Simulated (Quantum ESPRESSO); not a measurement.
Input and output of a self-consistent single point for a (100) slab of Mo3Si (cut from a parent of space group no. 223; 16 atoms in the cell) (Quantum ESPRESSO).

Method of the run: PBE, GBRV 1.5 ultrasoft (PBE) pseudopotentials (plane waves; Quantum ESPRESSO).

```xyz
16
Lattice="4.8411 0.0000 0.0000 0.0000 4.8411 0.0000 0.0000 0.0000 24.5575" Properties=species:S:1:pos:R:3 pbc="T T T"
Si     2.4205     2.4205     9.2225
Si     0.0000     0.0000    11.6675
Si     2.4205     2.4205    14.1125
Si     0.0000     0.0000    16.5575
Mo     0.0000     2.4205     8.0000
Mo     1.2103     0.0000     9.2225
Mo     3.6308     0.0000     9.2225
Mo     0.0000     2.4205    10.4450
Mo     2.4205     3.6308    11.6675
Mo     2.4205     1.2103    11.6675
Mo     0.0000     2.4205    12.8900
Mo     1.2103     0.0000    14.1125
Mo     3.6308     0.0000    14.1125
Mo     0.0000     2.4205    15.3350
Mo     2.4205     3.6308    16.5575
Mo     2.4205     1.2103    16.5575
```

Reference input (self-consistent single point, DFT, PBE, plane waves, GBRV 1.5 ultrasoft (PBE) pseudopotentials): ecutwfc = 40 Ry; ecutrho = 320 Ry; occupations = smearing; smearing = cold; degauss = 0.0099958 Ry; mixing_mode = local-TF; potentials = {Si: si_pbe_v1.uspp.F.UPF, Mo: mo_pbe_v1.uspp.F.UPF}; K_POINTS = automatic 4 4 1 0 0 0; tefield = true; dipfield = true; edir = 3; emaxpos = 0.97. This run's input differs from it in these lines:

```diff
@@ -20,4 +20,4 @@
  occupations = 'smearing',
- smearing = 'cold',
- degauss = 0.0099958,
+ smearing = 'fd',
+ degauss = 0.02205,
  edir = 3,
```

The program printed (abridged):

```
     Self-consistent Calculation

     iteration #  1     ecut=    40.00 Ry     beta= 0.30

---- Real-time Memory Report at c_bands before calling an iterative solver
          1275 MiB given to the printing process from OS
           508 MiB allocation reported by mallinfo(arena+hblkhd)
------------------

     negative rho (up, down):  1.519E-03 0.000E+00

     Adding external electric field

     Computed dipole along edir(3) :
        Elec. dipole          0.4072 Ry au,          1.0350 Debye
        Ion. dipole           0.4072 Ry au,          1.0351 Debye
        Dipole                0.0120 Ry au,          0.0304 Debye
   [... lines left out ...]
          1735 MiB given to the printing process from OS
           583 MiB allocation reported by mallinfo(arena+hblkhd)
------------------

     negative rho (up, down):  5.403E-03 0.000E+00

     Adding external electric field

     Computed dipole along edir(3) :
        Elec. dipole          0.4079 Ry au,          1.0367 Debye
        Ion. dipole           0.4072 Ry au,          1.0351 Debye
        Dipole               -0.1945 Ry au,         -0.4945 Debye
        Dipole field         -0.0006 Ry au,

        Potential amp.        0.0555 Ry
        Total length         44.0866 bohr
     End of self-consistent calculation

     the Fermi energy is     5.5706 ev

!    total energy              =   -1710.31749785 Ry
     estimated scf accuracy    <          6.1E-10 Ry
     smearing contrib. (-TS)   =      -0.27677094 Ry
     internal energy E=F+TS    =   -1710.04072692 Ry

     electric field correction =       0.00012245 Ry

     convergence has been achieved in  30 iterations

     negative rho (up, down):  5.403E-03 0.000E+00

     Forces acting on atoms (cartesian axes, Ry/au):

     atom    1 type  1   force =    -0.00000003   -0.00000005   -0.03162307
     atom    2 type  1   force =     0.00000000    0.00000000   -0.00384372
     atom    3 type  1   force =     0.00000000    0.00000000    0.00961068
     atom    4 type  1   force =     0.00000002   -0.00000002   -0.00080133
   [... lines left out ...]
     atom   13 type  2   force =    -0.00089305    0.00000001    0.00389917
     atom   14 type  2   force =     0.00000002   -0.00000010    0.08796242
     atom   15 type  2   force =    -0.00000009    0.00521922   -0.04534157
     atom   16 type  2   force =     0.00000004   -0.00521916   -0.04534172

     Total force =     0.149059     Total SCF correction =     0.000173

   JOB DONE.
```

The run converged in 30 iterations. Against the reference run the free energy goes down by 111 meV/atom and the largest force goes from 2.307 to 2.262 eV/Å.

The starting cell has typed, rounded lattice constants, without a prior relaxation at this level. The slab is cut from that crystal, and its faces are unrelaxed. Its lattice was rescaled in the plane by a random factor within 2.5 % of one. Spin polarisation is off. Forces in this geometry exceed 1 eV/Å.

Cost on one core of a shared machine: roughly 20 min.
